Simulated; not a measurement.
Step 5 of the relaxation of Rh vacancy + C interstitial in fcc Rh, charge 0: positions (Å) and forces (eV/Å). Computed with PBE, PAW (plane waves to 420 eV). 6×6×6 shifted k-points, no spin polarisation. The relaxation began from host sites. No random moves were made, so the site's symmetry is held. Other starts of this defect can end lower.

```
32
Lattice="7.6600 0.0000 0.0000 0.0000 7.6600 0.0000 0.0000 0.0000 7.6600" Properties=species:S:1:pos:R:3:forces:R:3 pbc="T T T"
Rh    -0.0397     1.9240     1.9240    0.0005    0.0251    0.0251
Rh     1.8705     0.0000     1.9768    0.0238    0.0000   -0.0118
Rh     1.8705     1.9768     0.0000    0.0238   -0.0118    0.0000
Rh    -0.0404     0.0000     3.8300   -0.0994    0.0000    0.0000
Rh    -0.0397     1.9240     5.7360    0.0005    0.0251   -0.0251
Rh     1.8705     0.0000     5.6832    0.0238    0.0000    0.0118
Rh     1.8931     1.9219     3.8300    0.0282   -0.0334    0.0000
Rh    -0.0404     3.8300     0.0000   -0.0994    0.0000    0.0000
Rh    -0.0397     5.7360     1.9240    0.0005   -0.0251    0.0251
Rh     1.8931     3.8300     1.9219    0.0282    0.0000   -0.0334
Rh     1.8705     5.6832     0.0000    0.0238    0.0118    0.0000
Rh    -0.0260     3.8300     3.8300    0.0479    0.0000    0.0000
Rh    -0.0397     5.7360     5.7360    0.0005   -0.0251   -0.0251
Rh     1.8931     3.8300     5.7381    0.0282    0.0000    0.0334
Rh     1.8931     5.7381     3.8300    0.0282    0.0334    0.0000
Rh     3.9263     0.0000     0.0000   -0.3055    0.0000    0.0000
Rh     3.8367     1.9402     1.9402    0.0244   -0.0469   -0.0469
Rh     5.7469     0.0000     1.9141   -0.0151    0.0000   -0.0452
Rh     5.7469     1.9141     0.0000   -0.0151   -0.0452    0.0000
Rh     3.8349     0.0000     3.8300    0.0657    0.0000    0.0000
Rh     3.8367     1.9402     5.7198    0.0244   -0.0469    0.0469
Rh     5.7469     0.0000     5.7459   -0.0151    0.0000    0.0452
Rh     5.7285     1.9152     3.8300    0.0063    0.0120    0.0000
Rh     3.8349     3.8300     0.0000    0.0657    0.0000    0.0000
Rh     3.8367     5.7198     1.9402    0.0244    0.0469   -0.0469
Rh     5.7285     3.8300     1.9152    0.0063    0.0000    0.0120
Rh     5.7469     5.7459     0.0000   -0.0151    0.0452    0.0000
Rh     3.8116     3.8300     3.8300    0.0021    0.0000    0.0000
Rh     3.8367     5.7198     5.7198    0.0244    0.0469    0.0469
Rh     5.7285     3.8300     5.7448    0.0063    0.0000   -0.0120
Rh     5.7285     5.7448     3.8300    0.0063   -0.0120    0.0000
C      1.9112     0.0000     0.0000    0.0512    0.0000    0.0000
```

The cell's energy here lies 0.008 eV above the relaxed end, reached after 7 steps.
